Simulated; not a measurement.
# H on the 1x1 (110) surface of 3C silicon carbide (cut with top plane C + Si), one in a 2x2 cell, started at the site 'over Si at depth 1.5 Å'

Host crystal: 3C silicon carbide, with a band gap (PBE, scalar-relativistic without spin-orbit coupling).

Method: r2SCAN, at the PBE geometry and the start's symmetry (plane waves to 500 eV, PAW).

Slab: 49 atoms, 7.7 Å thick at the start under the adsorbate (thin: gaps and levels are the slab's own); k 3x3x1, smearing 0.01 eV, dipole-corrected; single point; on the structure that PBE left under its start's symmetry; spin-polarised, ending with about 0.1 μB a cell, a value that depends on the mesh; orders that need a larger cell were not tried, no spin-orbit, no U, no dispersion correction. The slab shows no gap over 0.04 eV on its mesh. The program's check for a lower electronic state was not made. At the end it is bonded to C. In PBE it is, or lies within 0.03 eV of, the lowest of the starts that converged; the order may differ at this level.

```json
{
  "adsorption energy against ½ H2(g) at the same level": "-1.17 eV",
  "work_function_of_the_top_face": "3.82 eV",
  "change_of_the_step_from_the_bottom_to_the_top_vacuum_level_against_the_clean_slab": "-1.03 eV",
  "height of the binding atom over the mean of the host atoms within 0.3 Å of the top one": "0.972 Å",
  "nearest_host_atoms_of_the_binding_atom": "C at 1.10 Å, Si at 2.49 Å, Si at 2.49 Å",
  "note": "in the relaxation the adsorbate left its starting site by 0.5 Å",
  "cost": "about 10 core-minutes (a rough figure)"
}
```

A negative adsorption energy means that the adsorbate is more stable on the surface than in its reference.
